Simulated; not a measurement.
Consider ZrOs in the CsCl type structure (space group Pm-3m, No. 221; a = 3.2469 Å; relaxed with 0.1 eV smearing). Axes: x, y, z lie along the cube axes.

The change: compressive biaxial strain of 0.97 % in the plane normal to [111], as in epitaxy on a mismatched substrate; the out-of-plane cell vector and the atoms relax.

Levels (PAW): PBEsol (420 eV, no spin-orbit coupling); PBEsol+SOC (420 eV, noncollinear with spin-orbit coupling).

The geometry is relaxed with PBEsol.

PBEsol pressure: 2.4 GPa

Task: Predict the pressure from PBEsol+SOC.

Result: The pressure increases by 0.3 GPa to 2.7 GPa.

Single points use the geometry relaxed with PBEsol. Differences between runs with and without spin-orbit coupling are approximate. Whether these cells are dynamically stable was not tested. The runs without spin-orbit coupling are not spin-polarised.
